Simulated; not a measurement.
**By hand: surface energy of the Pt(111) slab, the mean of its two faces**

Subject: the surface energy of the Pt(111) slab, the mean of its two faces. Reaction: 9 Pt (fcc) → cell A.

A: a slab of Pt (fcc, Fm-3m) cut along (111), 9 atoms, hexagonal cell of 2.81 Å (6.8 Å²), symmetry P-3m1 within 0.02 Å, 18.3 Å thick under 16 Å of vacuum, in-plane vectors held at the crystal's; planes from bottom to top: Pt × 9; all atoms within 0.5 Å of the crystal's sites, in a cell too small to show a reconstruction; spin state with PBE: run without spin.

Setting: static, neutral cells (PAW) whose structures rest at the PBE level. The program runs with its PAW set soft_1. Other levels take these structures. The lattices are those relaxed with PBE, so at other levels the solids can be strained, which adds to the spread. Spin-orbit coupling is left out.

Total energies of the cells in eV, at zero smearing width. They compare only within one column; the weights balance every element.

```csv
cell,atoms,weight,PBE+D3(BJ),LDA
A: Pt(111) slab,9,+1,-112727.08586,-110214.27590
Pt (fcc),32,−9/32,-400814.69924,-391879.41249
```

PBE+D3(BJ): (-112727.08586) − 9/32 × (-400814.69924) = 2.0483 eV; dividing by 2 × 6.831 Å² and converting at 16.022 J/m² per eV/Å² gives 2.40 J/m².

LDA: (-110214.27590) − 9/32 × (-391879.41249) = 1.8089 eV; dividing by 2 × 6.831 Å² and converting at 16.022 J/m² per eV/Å² gives 2.12 J/m².
